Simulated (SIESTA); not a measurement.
Worked example: self-consistent single point of a sheet of TiSe2 (3 atoms in the cell) in SIESTA.

Method: GGA PBE+U, numerical atomic orbitals TZP, PseudoDojo PBE standard norm-conserving potentials (rewritten from UPF to PSML) in SIESTA.

```xyz
3
Lattice="3.6160 0.0000 0.0000 -1.8080 3.1316 0.0000 0.0000 0.0000 16.9400" Properties=species:S:1:pos:R:3 pbc="T T T"
Ti     0.0000     0.0000     8.4700
Se     0.0000     2.0877     9.9400
Se     1.8080     1.0439     7.0000
```

Reference input (self-consistent single point, DFT, GGA PBE, numerical atomic orbitals TZP, PseudoDojo PBE standard norm-conserving potentials (rewritten from UPF to PSML)): XC.functional = GGA; XC.authors = PBE; potentials = PseudoDojo PBE standard; PAO.BasisSize = TZP; PAO.EnergyShift = 0.005 Ry; MeshCutoff = 300 Ry; kgrid.MonkhorstPack = 7 7 1; OccupationFunction = FD; ElectronicTemperature = 0.05 eV; MaxSCFIterations = 150; SCF.Mixer.Method = Pulay; SCF.Mixer.Weight = 0.2. This run's input differs from it in these lines:

```diff
@@ -35,2 +35,11 @@
 ElectronicTemperature        0.05 eV
+DFTU.ProjectorGenerationMethod 2
+DFTU.CutoffNorm              0.9
+DFTU.FirstIteration          true
+%block DFTU.proj
+  Ti 1
+  n=3 2
+  5.00 0.00
+  0.00 0.00
+%endblock DFTU.proj
```

Output (repeated stretches shortened):

```
        iscf     Eharris(eV)        E_KS(eV)     FreeEng(eV)     dDmax    Ef(eV) dHmax(eV)
   scf:    1    -8179.684696    -8201.882318    -8201.882318  1.790083 -4.005698 20.880715
   scf:    2    -8211.976688    -8210.798256    -8210.802664  0.272867 -5.237683  1.385581
   scf:    3    -8210.976073    -8210.890249    -8210.894417  0.036564 -5.096412  0.748951
   scf:    4    -8211.030940    -8210.993105    -8210.997865  0.038891 -4.919185  0.387690
   scf:    5    -8210.625180    -8210.791431    -8210.792138  0.028664 -4.809546  1.899480
   scf:    6    -8210.974225    -8210.978626    -8210.981197  0.024488 -4.884216  0.194108
   [... lines left out ...]
hubbard_term: recalculating local occupations   15
hubbard_term: maximum change in local occup.    0.000126
   scf:   25    -8210.500084    -8210.500084    -8210.500420  0.000125 -4.727429  0.001767
hubbard_term: recalculating local occupations   16
hubbard_term: maximum change in local occup.    0.000143
   scf:   26    -8210.500034    -8210.500034    -8210.500370  0.000045 -4.727314  0.001181
hubbard_term: recalculating local occupations   17
hubbard_term: maximum change in local occup.    0.000169
   scf:   27    -8210.500073    -8210.500073    -8210.500408  0.000063 -4.727058  0.000769
SCF Convergence by DM+H criterion
max |DM_out - DM_in|         :     0.0000626475
max |H_out - H_in|      (eV) :     0.0007689873
DFT+U population converged by dTol_pop criteria:
max |pop(DFT+U)_i - pop(DFT+U)_j|:     0.0001685416
SCF cycle converged after 27 iterations

Using DM_out to compute the final energy and forces
hubbard_term: recalculating local occupations   18
hubbard_term: maximum change in local occup.    0.000169
hubbard_term: recalculating Hamiltonian and forces

siesta: E_KS(eV) =            -8210.5001

siesta: E_KS - E_eggbox =     -8210.5001

siesta: Atomic forces (eV/Ang):
     1   -0.000000    0.000000   -0.000000
     2   -0.000192    0.000110    0.945834
     3    0.000192   -0.000110   -0.945833
   Tot   -0.000000   -0.000000    0.000000
   Max    0.945834
   Res    0.445870    sqrt( Sum f_i^2 / 3N )
   [... lines left out ...]
siesta: FreeEng =     -8210.500473
siesta: Cell volume =        191.825179 Ang**3
siesta:          21.50792668         13.76475333  kBar
   [... lines left out ...]

              2.000   0.026   0.020   0.013   0.020   0.026

mulliken: Qtot =       44.000

Mulliken Atomic Populations:
Atom #   charge [q] valence [e]  Species
     1    -0.023050   12.023050  Ti
     2     0.011525   15.988475  Se
     3     0.011525   15.988475  Se
 Total    -0.000000

siesta: Electric dipole (a.u.)  =   -0.000000   -0.000000   -0.000000
siesta: Electric dipole (Debye) =   -0.000000   -0.000000   -0.000000
```

The run converged in 27 iterations. Against the reference run the largest force goes from 0.631 to 0.946 eV/Å and a clean gap of 0.56 eV is found on the mesh, where there was none.

The starting cell was generated: these elements placed on a structure prototype, without a prior relaxation; it need not be a known phase or ordering of this composition. Spin polarisation is off. The U value is a test value, and with U on an open shell several self-consistent states can exist. Values carry the incompleteness of an atom-centred basis.
